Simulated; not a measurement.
**A constructed model of the (111) surface of fcc Cu, a layer of Mn in place of the second plane (bottom of the slab: a bare face, its two planes held)**

Level of theory: PBE (plane waves to 420 eV, PAW).

Set-up: 6 atoms, 10.6 Å thick at the start with caps and adatoms (thin: gaps and levels are the slab's own); mesh 17x17x1; 0.1 eV smearing; dipole correction on; 2 atoms held, the rest relaxed; symmetry of the start imposed; spin-polarised, ending with about 2.9 μB a cell; orders that need a larger cell were not tried, no spin-orbit, no U. In PBE it is, or lies within 0.01 eV a 1x1 cell of, the lowest of the 2 structures of its composition computed so far; subsurface sites and larger cells were not tried.

```yaml
work_function_of_the_top_face: 4.56 eV
energy_released_by_relaxation: 0.002 eV
magnetic_moment_of_the_cell: 2.87 μB
cost: around 2.4 core-minutes (rough)
```
